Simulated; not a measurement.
Structures of equal composition on the (115) surface of diamond: 2 pairs of surface atoms bonded, one H, on a paired C at depth 0.0 Å; 2 pairs of surface atoms bonded, one H, on a one-bond C at depth 0.5 Å; 2 pairs of surface atoms bonded, one H, on a paired C at depth 0.7 Å. The slabs are 2x1 cells, and the counts of pairs and H and the moments are per 2x1 cell, while energies are per 1x1 cell. The slabs share one bottom face, and each structure is named by its start. These are constructed structures in small cells; real faces may alloy, dewet or reconstruct in larger ones, and not all known structures of the face are among them. Slabs of about 12 Å with all that they carry, Fermi-Dirac smearing of 0.025 eV. Bottom of the slabs: built like the top, H on every dangling bond, free. Relaxed from the named starts with such symmetry as they have, on meshes of like density; energies extrapolated to zero smearing; no spin-orbit coupling, no U. Spin-polarised runs, if any, are marked in brackets, and their order is one that fits the cell; the others ran without spin. Where a second, spin-polarised start was run, the lower counts.

Method: PBE (plane waves to 420 eV, PAW).

Question: Rank these by energy per 1x1 cell (lowest first), as PBE gives it.

Answer: 2 pairs of surface atoms bonded, one H, on a paired C at depth 0.7 Å (0.000 eV [spin, 1.0 μB a cell], gap 1.47 eV on the mesh), 2 pairs of surface atoms bonded, one H, on a paired C at depth 0.0 Å (0.278 eV [spin, 1.0 μB a cell], gap 1.21 eV on the mesh), 2 pairs of surface atoms bonded, one H, on a one-bond C at depth 0.5 Å (0.322 eV [spin, 1.0 μB a cell], gap 0.87 eV on the mesh)
